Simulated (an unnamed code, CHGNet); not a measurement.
# NiGe (Pnma, No. 62; start mp-1099): properties by level of theory

```tsv
level (code)	equilibrium volume per atom (Å³/atom)	enthalpy of formation (eV/atom)
CHGNet 0.3.0 (CHGNet)	13.68	…
LDA (unnamed code)	…	-0.387
PBE (unnamed code)	13.73	-0.304
PBEsol (unnamed code)	13.11	-0.371
PBE-D3(BJ) (unnamed code)	13.29	-0.363
PBE-D4 (unnamed code)	13.36	-0.368
```

Q: What belongs in the gaps?

A: 
- CHGNet 0.3.0 (CHGNet), enthalpy of formation (eV/atom): -0.395
- LDA (unnamed code), equilibrium volume per atom (Å³/atom): 12.74

Caveats: the energies of CHGNet 0.3.0 hold corrections fitted to measured formation enthalpies (CHGNet 0.3.0); the relaxation could not lower the start's symmetry, so the cell can be a saddle point above a distorted one (CHGNet 0.3.0, LDA, PBE, PBEsol, PBE-D3(BJ), PBE-D4). The unnamed code's density-functional and Hartree–Fock values are scalar-relativistic unless marked +SOC, with PAW data made under PBE.

The crystal itself was run without spin with LDA, PBE, PBEsol, PBE-D3(BJ), PBE-D4.

A start named mp-… is a Materials Project structure, which can be a computed phase never made.
